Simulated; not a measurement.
Input:

```
TlY3C
1.0
    4.86187     0.00000     0.00000
    0.00000     4.86187     0.00000
    0.00000     0.00000     4.86187
Y Tl C
3 1 1
Direct
  0.00000   0.50000   0.50000
  0.50000   0.00000   0.50000
  0.50000   0.50000   0.00000
  0.00000   0.00000   0.00000
  0.50000   0.50000   0.50000
```

Calculation: PBEsol, DFPT electron-phonon coupling, linearised Boltzmann equation (plane waves, PAW, scalar-relativistic). Geometry: relaxed with this functional, without spin-orbit coupling.

Question: Predict the intrinsic resistivity at 300 K.

Answer: 250 μΩ·cm.

A metal at this level (no band gap). Only scattering by harmonic phonons is included (no impurities, grain boundaries, electron-electron scattering or thermal expansion). Spin-orbit coupling is left out, which matters with elements this heavy. Few carriers conduct, so the values hang on small band overlaps. Halving the electron mesh (20x20x20) moves the resistivity by up to 3 % at 300 K. Smearing 0.20 eV; phonons on a 3x3x3 q mesh, which this run doesn't test.

Computed structure with no diffraction record at hand here (it may be known, metastable or hypothetical): Y3TlC (Pm-3m).
